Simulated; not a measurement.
Structure of amorphous W20Si10N20 (periodic cell):

```
W2N2Si
1.0
    8.50766     0.00000     0.00000
    0.00000     8.50766     0.00000
    0.00000     0.00000     8.50766
W Si N
20 10 20
Direct
  0.11848   0.75365   0.51838
  0.96913   0.97764   0.74335
  0.40462   0.60121   0.38495
  0.61319   0.37989   0.18180
  0.31797   0.50630   0.69181
  0.28121   0.81464   0.81487
  0.38871   0.18903   0.84346
  0.03653   0.91240   0.25240
  0.82944   0.63689   0.26977
  0.34030   0.94267   0.13368
  0.61926   0.92352   0.78554
  0.76783   0.05890   0.09360
  0.97864   0.71254   0.96230
  0.57989   0.62259   0.92576
  0.89100   0.55307   0.69034
  0.76002   0.24758   0.78719
  0.77567   0.92075   0.46316
  0.42673   0.90798   0.48567
  0.29582   0.51174   0.03115
  0.09619   0.28539   0.65963
  0.65488   0.40010   0.55819
  0.32588   0.24004   0.16530
  0.59482   0.66681   0.61994
  0.16613   0.05345   0.48229
  0.32942   0.31083   0.44902
  0.11157   0.49836   0.33080
  0.99018   0.33895   0.03709
  0.10492   0.09378   0.03064
  0.53860   0.10662   0.29606
  0.93716   0.28551   0.41188
  0.82454   0.89088   0.92059
  0.27753   0.80284   0.32651
  0.12604   0.63826   0.74102
  0.89013   0.10170   0.32088
  0.79786   0.29536   0.07854
  0.40150   0.00727   0.69576
  0.77098   0.61345   0.05372
  0.48302   0.83651   0.96819
  0.60448   0.12884   0.92441
  0.48003   0.57443   0.15382
  0.89986   0.78413   0.61505
  0.14949   0.12256   0.82661
  0.20853   0.74411   0.02862
  0.96084   0.37427   0.83636
  0.63784   0.71059   0.40920
  0.75615   0.07504   0.63542
  0.45573   0.41913   0.87219
  0.79902   0.86714   0.23123
  0.75788   0.39778   0.37374
  0.04994   0.51585   0.12061
```

Calculation: PBE, scalar-relativistic without spin-orbit coupling (plane waves to 420 eV, PAW). Neutral PBE cell, which sets geometry, pressure and energy: sampling: a 2×2×2 Γ-centred mesh; Fermi-Dirac width 0.1 eV; no spin polarisation. The usual formal charges leave 100 electrons over, so the level spacing at the Fermi energy parts defect or band states and needn't be the band gap.

A CHGNet melt-quench gave the starting glass, which DFT then relaxed. N atoms were pushed apart under 1.9 Å during the dynamics, to hinder bonds among them. The hot cell started wider than the set density and was brought back towards it in steps. It is the lowest in DFT energy of 2 quenches. It is a model cell: composition and starting density were chosen by hand, and all elements were melted together. No dispersion term was used. Its density started from a set value of 13.06 and ended at 11.43 g/cm³. The quench (nominally 300 K/ps over its main leg) was far faster than any real one, so the model tends to hold more defects than a real film. One small periodic cell is one sample of the glass; other quenches scatter about these values. The volume was free in the relaxation, at fixed shape.

Problem. Give the pressure, the energy against reference phases and the spacing of the highest filled and lowest empty levels.

Solution. 
The pressure on a 2×2×2 Γ-centred mesh is 0.18 GPa. The largest force and stress component on that mesh (the relaxation ran on one k-point at (1/4, 1/4, 1/4)) is 0.41 eV/Å and 3.2 GPa. The energy relative to beta Si3N4 + bcc W + W2N3 (Cm) (lowest mix at this level among the phases computed, not always the ambient ones) is 0.646 eV/atom. The level spacing at the Fermi energy on a 2×2×2 Γ-centred mesh (PBE) is within the smearing (under twice its width).

Bonds are counted up to W-W 3.04 Å, W-Si 2.74 Å, W-N 2.68 Å, Si-Si 2.60 Å, Si-N 2.06 Å, N-N 1.70 Å. Two cations that share two anions don't count as bonded, nor two that share one unless they lie closer than W-W 2.95 Å, W-Si 2.66 Å, Si-Si 2.38 Å.
